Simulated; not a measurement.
# Response to strain in Li2Se

The parent structure is Li2Se in the anti-fluorite structure (space group Fm-3m, No. 225; a = 6.006 Å). Axes: x, y, z lie along the cube axes.

Strains are applied to the cell and any free atomic positions relax.

The values are results of PBE (plane waves to 420 eV, PAW, without spin-orbit coupling), not measurements.

Notes on the quantities. pressure: mean of the normal stresses, compression positive; energy relative to the base: free energy F.

| case | pressure | gap character | band gap | energy relative to the base |
|---|---|---|---|---|
| base | 0.00 GPa | – | 2.98 eV | 0 meV/atom |
| uniaxial strain ε_zz = −2.50 % | 0.89 GPa | indirect, Γ → M | 2.84 eV | +2.4 meV/atom |
| uniaxial strain ε_zz = −2.00 % | [?] | indirect, Γ → M | 2.87 eV | +1.5 meV/atom |
| uniaxial strain ε_zz = −1.50 % | 0.52 GPa | indirect, Γ → M | 2.90 eV | +0.9 meV/atom |
| uniaxial strain ε_zz = −1.00 % | [?] | indirect, Γ → M | 2.93 eV | +0.4 meV/atom |
| uniaxial strain ε_zz = +0.50 % | -0.17 GPa | indirect, Γ → X | 2.97 eV | +0.1 meV/atom |
| uniaxial strain ε_zz = +1.00 % | -0.33 GPa | indirect, Γ → X | 2.97 eV | +0.4 meV/atom |
| uniaxial strain ε_zz = +1.50 % | [?] | indirect, Γ → X | 2.96 eV | +0.8 meV/atom |
| uniaxial strain ε_zz = +2.50 % | -0.80 GPa | indirect, Γ → X | 2.94 eV | [?] |
| uniaxial strain ε_zz = +3.00 % | -0.94 GPa | indirect, Γ → X | 2.93 eV | +3.3 meV/atom |

Q: Some entries are withheld; estimate them.

A: 
- uniaxial strain ε_zz = −2.00 %, pressure: 0.71 GPa
- uniaxial strain ε_zz = −1.00 %, pressure: 0.35 GPa
- uniaxial strain ε_zz = +1.50 %, pressure: -0.49 GPa
- uniaxial strain ε_zz = +2.50 %, energy relative to the base: +2.3 meV/atom

Whether these cells are dynamically stable was not tested. Labels are those of the standard path for the cell's own space group.

The program is a quantum-chemistry and plane-wave code.
